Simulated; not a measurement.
Step 4 of the relaxation of B vacancy + 1 H in zinc-blende BN, charge −2: positions (Å) and forces (eV/Å). Calculation: PBE, PAW (plane waves to 420 eV). 2×2×2 shifted k-points, no spin polarisation. The relaxation began from host sites, with small random moves. Other starts of this defect can end lower.

```
64
Lattice="7.2497 0.0000 0.0000 0.0000 0.0000 -7.2497 0.0000 7.2497 0.0000" Properties=species:S:1:pos:R:3:forces:R:3 pbc="T T T"
B     -0.0368     1.7905    -1.7898   -0.0040   -0.0092    0.0019
B      1.7882     1.7905     0.0355    0.0040   -0.0059    0.0020
B      1.8140    -0.0026    -1.8157    0.0220    0.0067   -0.0157
N      0.9015     2.7169    -0.9030    0.0035   -0.0022   -0.0034
N      0.9045     0.9032    -2.7187    0.0020   -0.0032    0.0039
N      2.7175     0.9032    -0.9060   -0.0149   -0.0030   -0.0025
N      2.7147     2.7206    -2.7162   -0.0015    0.0038    0.0026
B     -0.0011     3.6181    -0.0002   -0.0030   -0.0027   -0.0030
B      0.0011     5.4328    -1.8161   -0.0186   -0.0268   -0.0274
B      1.8146     5.4332    -0.0023    0.0190   -0.0305    0.0126
B      1.8037     3.6181    -1.8053    0.0072   -0.0064   -0.0034
N      0.9527     6.2944    -0.9544   -0.2380    0.2180    0.2330
N      0.9035     4.5265    -2.7224    0.0004    0.0218    0.0181
N      2.7209     4.5268    -0.9051   -0.0228    0.0167    0.0030
N      2.7204     6.3439    -2.7218   -0.0132    0.0012    0.0068
B     -0.0011    -0.0012    -3.6310   -0.0032    0.0048    0.0023
B      0.0326     1.7807    -5.4681   -0.0164   -0.0050   -0.0103
B      1.8088     1.8118    -3.6257   -0.0030    0.0013    0.0060
B      1.7880     0.0351    -5.4587    0.0096   -0.0100    0.0033
N      0.9070     2.7328    -4.5162   -0.0095    0.0028    0.0055
N      0.9812     0.9709    -6.2780    0.0053   -0.0080   -0.0218
N      2.7330     0.9068    -4.5167    0.0075   -0.0035   -0.0010
N      2.7331     2.7322    -6.3422    0.0011    0.0024   -0.0037
B     -0.0061     3.6222    -3.6268   -0.0047    0.0047    0.0023
B     -0.0370     5.4590    -5.4586    0.0033    0.0039   -0.0064
B      1.8037     5.4436    -3.6309    0.0051    0.0008   -0.0046
B      1.8086     3.6233    -5.4372    0.0048    0.0031    0.0013
N      0.9013     6.3462    -4.5321    0.0097   -0.0114   -0.0045
N      0.9045     4.5299    -6.3456    0.0071    0.0182   -0.0109
N      2.7147     4.5329    -4.5284   -0.0032    0.0033    0.0035
N      2.7175     6.3429    -6.3457   -0.0164    0.0045   -0.0093
B      3.6293    -0.0011    -0.0006    0.0058    0.0031    0.0085
B      3.6244     1.8119    -1.8100   -0.0068   -0.0009   -0.0033
B      5.4669     1.7805    -0.0337    0.0099   -0.0048    0.0090
B      5.4571     0.0349    -1.7898    0.0063   -0.0056   -0.0025
N      4.5146     2.7328    -0.9085    0.0016    0.0032    0.0135
N      4.5156     0.9068    -2.7344   -0.0095   -0.0049   -0.0055
N      6.2769     0.9704    -0.9825    0.0120   -0.0022   -0.0081
N      6.3407     2.7320    -2.7344    0.0022    0.0052   -0.0061
B      3.6252     3.6222     0.0044   -0.0009    0.0073    0.0055
B      3.6293     5.4436    -1.8053    0.0088    0.0012   -0.0042
B      5.4569     5.4589     0.0354    0.0099    0.0074   -0.0032
B      5.4358     3.6233    -1.8101   -0.0051    0.0016   -0.0057
N      4.5306     6.3462    -0.9030    0.0001   -0.0116   -0.0069
N      4.5268     4.5328    -2.7163   -0.0016    0.0030    0.0050
N      6.3441     4.5299    -0.9063    0.0139    0.0153    0.0015
N      6.3443     6.3428    -2.7192    0.0080    0.0000    0.0188
B      3.6252     0.0037    -3.6267   -0.0052    0.0069    0.0070
B      3.6302     1.8062    -5.4429   -0.0009   -0.0046    0.0008
B      5.4413     1.8061    -3.6316    0.0070   -0.0018   -0.0018
B      5.4671    -0.0340    -5.4685    0.0106    0.0000   -0.0125
N      4.5317     2.7159    -4.5332   -0.0063    0.0044    0.0050
N      4.5339     0.8994    -6.3496   -0.0151    0.0035    0.0000
N      6.3483     0.8993    -4.5354   -0.0059    0.0081    0.0147
N      6.3483     2.7140    -6.3496   -0.0064    0.0039    0.0048
B      3.6232     3.6244    -3.6247    0.0008   -0.0017   -0.0019
B      3.6242     5.4390    -5.4373   -0.0027   -0.0025    0.0035
B      5.4357     5.4390    -3.6258   -0.0014   -0.0025    0.0041
B      5.4415     3.6174    -5.4429    0.0017    0.0038   -0.0024
N      4.5148     6.3406    -4.5164   -0.0016    0.0117    0.0019
N      4.5156     4.5149    -6.3423   -0.0069   -0.0123   -0.0027
N      6.3406     4.5148    -4.5171    0.0047   -0.0106    0.0065
N      6.2778     6.2668    -6.2794   -0.0070   -0.0079    0.0054
H      0.3276    -0.3388    -0.3322    0.2407   -0.2061   -0.2292
```

The cell's energy here lies 0.004 eV above the relaxed end, reached after 6 steps.
